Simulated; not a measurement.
Take BAs in the zinc blende structure (space group F-43m, No. 216; a = 4.732 Å) as the base. Axes: x, y, z lie along the cube axes.

Calculations: LDA/PAW, no SOC.

Base values:

| Item | Result |
|---|---|
| Smallest direct gap | 3.29 eV |

Modification: uniaxial strain ε_zz = −3.00 %, all other strain components held at zero, atoms relaxed at fixed cell.

### Question
Estimate the effect on the smallest direct gap.

### Answer
The smallest direct gap decreases by 0.28 eV to 3.01 eV.

### Question
What is the hole mass of the top valence band in the strained crystal?

### Answer
The hole mass comes out as 0.26 mₑ along z, 0.21 mₑ across (at Γ). It belongs to a single band: without SOC three bands meet at the valence band edge of the unstrained crystal, and the strain leaves one of them 0.29 eV above the other two.

Masses are band curvatures over ±0.01 Å⁻¹ around the edge. Whether these cells are dynamically stable was not tested.
